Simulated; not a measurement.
Functionals compared on H on the 1x1 (111) surface of rock-salt TiN (cut with top plane N), one in a 2x2 cell, started about 0.86 Å sideways from the site on top of a surface N atom, in the program (plane waves, PAW). The structure was relaxed with PBE; the other rows are single points on it, each with its references at the same level. Cutoff 420 eV (500 eV for r2SCAN).

Host crystal: rock-salt TiN, a metal or without a clear band gap (PBE).

Slab: 29 atoms, 6.9 Å thick at the start under the adsorbate (thin: gaps and levels are the slab's own); k 5x5x1, smearing 0.1 eV, dipole-corrected; 12 atoms held, the rest relaxed; held to the start's symmetry, so lower structures may exist; no spin, no spin-orbit, no U, no dispersion correction. At the end it sits on top of one N atom, bonded to it. In PBE it is, or lies within 0.03 eV of, the lowest of the starts that converged. These notes are the PBE run's. Adsorption energies are against ½ H2(g). A negative adsorption energy means that the adsorbate is more stable on the surface than in its reference.

| functional | adsorption energy (eV) | work function of the top face (eV) | rough cost of the single point |
|---|---|---|---|
| PBE | -1.06 | 5.13 | – |
| RPBE | -0.92 | 4.99 | very roughly 80 core-seconds |
| r2SCAN | -1.02 | 5.20 | very roughly 3 core-minutes |

The program is an electronic-structure code.
